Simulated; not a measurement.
PtS: energy against strain

PtS (P4_2/mmc, 18.318 Å³/atom and stress up to 0.01 GPa in the relaxed cell, c along z) under a strain ε along a (axis x), the other axes held. PBEsol in a plane-wave DFT program (PAW, default set), 420 eV, 10×10×6 Γ-centred mesh, Fermi-Dirac smearing 0.05 eV; ions are relaxed, or left where forces stay under 0.02 eV/Å, within the symmetry of each cell.

Here s stands for strain and y for E less E0.

| strain (%) | E less E0 (meV/atom) |
|---|---|
| -3.00 | ? |
| -1.20 | 1.75 |
| -0.60 | 0.43 |
| 0.00 | 0.00 |
| 0.60 | 0.44 |
| 1.20 | 1.72 |

### Question
Fit y against s with a parabola, and predict the withheld value at s = -3.00.

### Answer
Least squares gives y = 0.001 - 0.0083·s + 1.2044·s². Residuals (row less fit): 0.005, -0.010, -0.001, 0.010, -0.005; standard error 0.011 (degrees of freedom: 2). Twice the quadratic coefficient over the volume, 2 × 1.2044 meV × 10⁴ × 0.1602 / 18.318 Å³, is the elastic constant C11 = 211 ± 1 GPa (± standard error of the fit, which holds the terms cut off). At the withheld row, y = 0.001 - 0.0083 × (-3.0) + 1.2044 × (-3.0)² = 10.865 meV/atom. The calculation gives 11.27 meV/atom, 0.405 meV/atom above the prediction (3.6 % of the range of y in the table). The row lies outside the fitted rows, so this is an extrapolation. From the scatter of the fitted rows alone, a prediction at this place has a standard error of 0.072 meV/atom, so the miss is 5.6 times that.

A polynomial of degree 3 through the 10 other runs of the series gives 11.27 there, so most of the miss is curvature that the fit leaves out. The start is a measured cell from the literature; how it stands against other phases or cation orders wasn't checked. Spin-orbit coupling is left out, which can shift these values for the heavy elements here. Rows are the converged runs of the series near zero and its far end; series whose fitted rows scatter by over a few per cent of the range, as at a crossing or softening among them, aren't shown in this form, nor equations of state whose B0' disagrees with the runs' pressures. Most that stay on the fit to the last digits aren't either.
